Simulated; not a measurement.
We look at the formation energy of BAs (NiAs type, P6₃/mmc) from the elements. Reaction: B (R-3m) + As (R-3m) → BAs (NiAs type). Negative: the products are lower in energy. The value is per atom of the solid.

BAs (NiAs type, P6₃/mmc), 4 atoms in the cell; this is a structure built by hand that this text hasn't matched to a measured one, k-point mesh 12×12×8 on the run's own vectors.
```xyz
4
Lattice="3.2170 0.0000 0.0000 -1.6085 2.7860 0.0000 0.0000 0.0000 5.3954" Properties=species:S:1:pos:R:3 pbc="T T T"
B      0.0000     0.0000     0.0000
B      0.0000     0.0000     2.6977
As     0.0000     1.8573     1.3488
As     1.6085     0.9287     4.0465
```

B (R-3m), 12 atoms in the cell, k-point mesh 8×8×8 on the run's own vectors. Conventional cell: a = b = 4.861 Å, c = 12.462 Å, α = β = 90.00°, γ = 120.00°.

As (R-3m), 2 atoms in the cell, k-point mesh 12×12×12 on the run's own vectors. Conventional cell: a = 3.7838 Å, b = 3.7838 Å, c = 10.1036 Å, α = 90.00°, β = 90.00°, γ = 120.00°.

Plane-wave PAW calculations with the program, its default PAW set, cutoff 420 eV. The structures are at rest with PBE+D3(BJ). Neutral cells; Fermi-Dirac smearing of at most 0.05 eV in the solids, energies taken to zero width. Static lattices, no vibrational contributions. The structures are the rest points that the relaxations reached, not proven lowest.

Question: Estimate the value that PBE+D3(BJ) returns for this input.

Answer: 0.92 eV/atom, for B (R-3m) + As (R-3m) → BAs (NiAs type).
